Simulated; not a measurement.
Time series of an NVE run of Be2C (antifluorite type), cell Be64C32, begun in the crystal structure [in the run: it stayed crystalline; density 2.42 g/cm³]. All values below come from PBE (plane waves, PAW). Free energies are counted from the first row's. On the run's last frame a denser k-mesh moved the forces by 0.037 eV/Å rms, the static pressure by -0.72 GPa and the free energy by -41 meV/atom, which is about how far such values are converged.

```
t (fs)  F − F0 (eV)  E_kin (eV)  P (GPa)  gap at the supercell's Γ (eV)
------  -----------  ----------  -------  -----------------------------
0.0           0.000       3.766    -0.22                           0.91
60.0          0.331       3.436    -0.04                           0.97
120.0         0.175       3.591    -0.07                           0.92
180.0        -0.007       3.773    -0.21                           0.97
240.0         0.194       3.572    -0.10                           0.89
300.0        -0.259       4.024    -0.21                           0.98
360.0        -0.034       3.799    -0.08                           0.93
420.0         0.109       3.657    -0.26                           0.93
480.0         0.120       3.646     0.01                           0.87
540.0         0.123       3.642    -0.07                           0.93
600.0         0.335       3.433    -0.16                           0.89
660.0         0.071       3.695    -0.21                           0.96
720.0        -0.344       4.109    -0.19                           0.91
780.0         0.122       3.644    -0.15                           0.92
840.0        -0.140       3.905    -0.21                           0.97
900.0        -0.188       3.953    -0.35                           0.90
960.0        -0.399       4.162    -0.32                           1.01
1020.0        0.158       3.608    -0.03                           0.85
1080.0       -0.211       3.975    -0.23                           1.02
1140.0       -0.146       3.911    -0.35                           0.94
1200.0        0.123       3.642    -0.04                           0.94
1260.0       -0.230       3.993    -0.21                           0.89
1320.0       -0.210       3.974    -0.47                           0.94
1380.0       -0.397       4.160    -0.22                           0.96
1440.0       -0.042       3.807    -0.01                           0.91
1500.0       -0.007       3.772    -0.17                           1.00
1560.0        0.163       3.602    -0.26                           0.88
1620.0       -0.319       4.083    -0.14                           0.99
1680.0        0.119       3.646    -0.01                           0.88
1740.0       -0.182       3.946    -0.27                           0.92
1800.0       -0.125       3.890    -0.17                           0.93
1860.0        0.263       3.503    -0.14                           0.90
1920.0        0.167       3.597    -0.05                           0.97
1980.0        0.342       3.424    -0.07                           0.90
2040.0        0.184       3.581    -0.06                           0.95
```

**Question.** Estimate the mean temperature and pressure of the run and judge its energy conservation.

**Answer.** With 3N − 3 = 285 degrees of freedom, T = 2⟨E_kin⟩/((3N − 3)k_B) = 308 K over all steps; mean pressure -0.16 GPa; F + E_kin drifts by -0.01 meV/atom per ps, negligible against the kinetic energy of 40 meV/atom. The gap at the supercell's Γ point averages 0.93 eV.
